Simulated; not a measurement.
## A computed series for As: element substitutions

Consider As in the A7 type structure (space group R-3m, No. 166; layered).

```
CELL_PARAMETERS angstrom
      1.89202     1.09236     3.36884
     -1.89202     1.09236     3.36884
      0.00000    -2.18472     3.36884
ATOMIC_POSITIONS crystal
  As 0.23031 0.23031 0.23031
  As 0.76969 0.76969 0.76969
```

Each row replaces one element on all its sites; cell and atoms are relaxed.

Calculations: PBE-D3(BJ), PAW, 420 eV (no SOC), earlier PAW set.

Question: Only one of these keeps the space group of the base. Which?
(A) As → Ge
(B) As → Pb
(C) As → Bi

Answer: C, As → Bi. Computed: As → Ge: Pm-3m (No. 221); As → Pb: Fm-3m (No. 225); As → Bi: R-3m (No. 166)

No phonon test of stability was made. As relaxed here, Ge is a hypothetical phase, not in the database extracts checked. The program warned that a D3 coordination switch lies within reach, so dispersion energies are less smooth here.
